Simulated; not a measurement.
Start from MgTe in the zinc blende structure (space group F-43m, No. 216; a = 6.439 Å). Axes: x, y, z lie along the cube axes.

Structures relaxed with PBEsol, no SOC.

Base:

Simulated powder pattern, Mo Kα, λ = 0.71073 Å (kinematic, ideal powder, no thermal factors, no anomalous dispersion; the 10 strongest lines at most, above 2 %, up to 2θ = 40°):

| 2θ (°) | I/Imax (%) | hkl |
|---|---|---|
| 10.97 | 100 | (111) |
| 12.67 | 31 | (200) |
| 17.96 | 60 | (220) |
| 21.09 | 55 | (311) |
| 25.51 | 11 | (400) |
| 27.84 | 24 | (331) |
| 28.58 | 14 | (420) |
| 31.37 | 23 | (422) |
| 33.33 | 18 | (333) |
| 38.11 | 18 | (531) |

After one change:

Simulated powder pattern, Mo Kα, λ = 0.71073 Å (kinematic, ideal powder, no thermal factors, no anomalous dispersion; the 10 strongest lines at most, above 2 %, up to 2θ = 40°):

| 2θ (°) | I/Imax (%) |
|---|---|
| 10.86 | 100 |
| 11.09 | 33 |
| 12.62 | 42 |
| 17.74 | 41 |
| 18.02 | 39 |
| 20.85 | 18 |
| 20.97 | 37 |
| 21.21 | 17 |
| 27.50 | 16 |
| 31.14 | 16 |

Which of these changes matches the shifts?
(A) biaxial strain −1.67 %, plane normal [111], relaxed out of plane
(B) biaxial strain +1.25 %, plane normal [111], relaxed out of plane
(C) biaxial strain +0.42 %, plane normal [111], relaxed out of plane
(D) biaxial strain −1.25 %, plane normal [111], relaxed out of plane

B, biaxial strain +1.25 %, plane normal [111], relaxed out of plane. Its volume per atom is 33.84 Å³ against 33.38 Å³, and its space group is R3m (No. 160).

No phonon test of stability was made.
